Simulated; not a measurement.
The parent structure is InP in the zinc blende structure (space group F-43m, No. 216; a = 5.960 Å).

Perturbation: 0.159 electrons added to each cell, a density of 3.0×10^21 cm⁻³, with a uniform compensating background at fixed cell and a 300 K Fermi–Dirac width.

Computed with PBE, PAW, 420 eV (no spin-orbit coupling).

Base, band edges from the VBM (valence, conduction): X -2.16, 1.85; W -2.69, 4.18; L -0.90, 1.38; Γ 0.00, 0.44; K -1.80, 2.38; U -1.80, 2.38 eV.

**Question.** Give the band edges at the high-symmetry points of the new zone, measured from its valence-band maximum.

**Answer.** 
| point | valence edge (eV) | conduction edge (eV) |
|---|---|---|
| Γ | 0.00 | 0.41 |
| X | -2.18 | 1.75 |
| U | -1.82 | 2.30 |
| K | -1.82 | 2.30 |
| L | -0.91 | 1.33 |
| W | -2.73 | 4.16 |

The valence and conduction bands are 0.41 eV apart, direct at Γ. The doped cell is metallic: its Fermi level lies 1.43 eV above the conduction-band minimum.

Carriers are added with a uniform compensating background; total energy and stress of such cells depend on the potential's zero and are not compared; many-body gap narrowing is missing at this level. Gaps are read on the SCF mesh and a high-symmetry path. Whether these cells are dynamically stable was not tested.
